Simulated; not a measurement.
Structures of equal composition on the (0001) surface of 4H silicon carbide (Si plane on top): 2x2 C adatom at H3; 2x2 C adatom at T1; 2x2 C adatom at T4. The slabs share one bottom face, and each structure is named by its start. These are constructed structures in small cells; real faces may alloy, dewet or reconstruct in larger ones, and not all known structures of the face are among them. Slabs of about 10 Å with all that they carry, Fermi-Dirac smearing of 0.025 eV. Bottom of the slabs: H caps. Relaxed from the named starts with such symmetry as they have, on meshes of like density; energies extrapolated to zero smearing; no spin-orbit coupling, no U. Spin-polarised runs, if any, are marked in brackets, and their order is one that fits the cell; the others ran without spin. Where a second, spin-polarised start was run, the lower counts.

Host crystal: 4H silicon carbide, with a band gap (PBE, scalar-relativistic without spin-orbit coupling).

Computed with r2SCAN, at the PBE geometry (plane waves to 500 eV, PAW).

Question: Put the candidates in order of energy per 1x1 cell, lowest first, for r2SCAN, at the PBE geometry.

Answer: 2x2 C adatom at H3 (0.000 eV), 2x2 C adatom at T4 (0.032 eV), 2x2 C adatom at T1 (1.060 eV)
